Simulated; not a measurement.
```
CELL_PARAMETERS angstrom
      6.80161    -0.00022    -0.01990
     -0.00025     6.79973    -0.16198
     -1.50252     2.13705    28.05477
ATOMIC_POSITIONS crystal
  As 0.02480 0.20906 0.12187
  As 0.52427 0.20593 0.12815
  As 0.02673 0.71211 0.12066
  As 0.52557 0.71103 0.12723
  As 0.31950 0.98173 0.03840
  As 0.70166 0.98668 0.03851
  As 0.33226 0.46943 0.04068
  As 0.70647 0.47818 0.04305
  As 0.06391 0.17054 0.29682
  As 0.56558 0.17494 0.29560
  As 0.06349 0.67321 0.29601
  As 0.56491 0.67100 0.29454
  As 0.29156 0.94064 0.21097
  As 0.79806 0.94029 0.20986
  As 0.29020 0.44158 0.21028
  As 0.79866 0.44107 0.20946
  As 0.10437 0.08994 0.46210
  As 0.60203 0.17758 0.46697
  As 0.10900 0.71346 0.46585
  As 0.60474 0.55809 0.46751
  As 0.34446 0.90155 0.38084
  As 0.82479 0.90341 0.38167
  As 0.32775 0.40536 0.38111
  As 0.84057 0.40675 0.38197
  B  0.03763 0.95060 0.16554
  B  0.53259 0.94904 0.17013
  B  0.03596 0.45140 0.16480
  B  0.53303 0.44977 0.16925
  B  0.75444 0.21813 0.08384
  B  0.27341 0.21639 0.08100
  B  0.75579 0.72262 0.08228
  B  0.27784 0.72219 0.07942
  B  0.07445 0.90966 0.34022
  B  0.57478 0.91098 0.33633
  B  0.07336 0.41525 0.33782
  B  0.57513 0.41717 0.33932
  B  0.80766 0.18186 0.25276
  B  0.30186 0.18239 0.25348
  B  0.80734 0.68107 0.25239
  B  0.30129 0.68131 0.25310
  B  0.84076 0.14691 0.42291
  B  0.34753 0.14416 0.42212
  B  0.84483 0.64680 0.42723
  B  0.34932 0.64299 0.42597
  B  0.80759 0.43487 0.67027
  B  0.41365 0.64572 0.67026
  B  0.61191 0.04426 0.66921
  B  0.21368 0.24169 0.67119
  B  0.00904 0.83606 0.67072
  B  0.90174 0.15470 0.58661
  B  0.48838 0.36445 0.58586
  B  0.69451 0.75918 0.58593
  B  0.28725 0.96485 0.58728
  B  0.08896 0.55017 0.58974
  B  0.85321 0.40069 0.83574
  B  0.44810 0.60567 0.83515
  B  0.65019 0.00560 0.83760
  B  0.25358 0.20271 0.83635
  B  0.04426 0.80857 0.83531
  B  0.93036 0.12195 0.75298
  B  0.53103 0.32240 0.75348
  B  0.72967 0.72295 0.75306
  B  0.33121 0.92344 0.75318
  B  0.13020 0.52224 0.75317
  B  0.97487 0.08853 0.92190
  B  0.57491 0.29068 0.92013
  B  0.77035 0.67698 0.91867
  B  0.36494 0.88220 0.91901
  B  0.16488 0.49320 0.91687
  P  0.70195 0.24944 0.62569
  P  0.30433 0.45296 0.63017
  P  0.50227 0.85550 0.62730
  P  0.10096 0.04813 0.63104
  P  0.89541 0.64260 0.62953
  P  0.52587 0.60240 0.54708
  P  0.13431 0.77890 0.55151
  P  0.33002 0.19528 0.54710
  P  0.02837 0.34864 0.54578
  P  0.83457 0.94255 0.54593
  P  0.74097 0.21169 0.79482
  P  0.33969 0.41245 0.79452
  P  0.54076 0.81521 0.79485
  P  0.14030 0.01489 0.79442
  P  0.93902 0.61401 0.79442
  P  0.62021 0.53132 0.71175
  P  0.22152 0.73160 0.71190
  P  0.42314 0.13229 0.71177
  P  0.01948 0.33126 0.71174
  P  0.81970 0.93143 0.71138
  P  0.80683 0.23159 0.96013
  P  0.39808 0.44671 0.95468
  P  0.55990 0.73470 0.95794
  P  0.15750 0.92194 0.96085
  P  0.96782 0.54384 0.96138
  P  0.65996 0.49558 0.87545
  P  0.25381 0.70024 0.87500
  P  0.45998 0.09615 0.87992
  P  0.06479 0.29248 0.87776
  P  0.85965 0.89494 0.87962
```

The first 44 atoms are the substrate (BAs-zb), the rest the film (BP-zb).

Values marked by level come from PBE (plane waves to 420 eV, PAW); HSE06 (plane waves to 420 eV, PAW). Geometries and values that name no level are of the first. Spin–orbit coupling is left out; PBE gaps are too small against experiment. Its k-point mesh 4×4×1, Fermi–Dirac width 0.05 eV. HSE06 ran on meshes of its own (7×7×7, 4×4×4); its edges and gaps are taken over the mesh and over extra points off it, mostly where PBE has its edges.

Q: Describe the bonding at the interfaces and give the band alignment.

A: A periodic stack without vacuum, zinc-blende BP (0 0 1) on zinc-blende BAs (0 0 1) (film strained to the substrate, started from cuts of the bulks and a machine-learned relaxation; metallic at this level, with no gap by band count; slabs As24B20 and B25P30, which can lie off the formulas): substrate slab As24B20, film B25P30, surface cells [[2, 0], [2, 2]] and [[-3, -1], [-1, -2]], film strained by -5.4 and -5.4 %, outermost planes As/As and P/P as cut, which need not be the usual terminations and can put a slab off its formula.
interface area: 46.3 Å²
period: 28.09 Å
heights between the nearest atoms of the two slabs at the two interfaces: 2.20 and 2.16 Å
As–P contacts across the interfaces within 1.22 times the sum of covalent radii: 4, mean 2.45 Å
valence offset, film less substrate (PBE): +0.73 eV
valence offset, film less substrate (HSE06 edges on the PBE line-up): +0.71 eV
conduction offset (HSE06 edges on the PBE line-up): +0.06 eV
spin-polarised check at this geometry: falls back to no moment
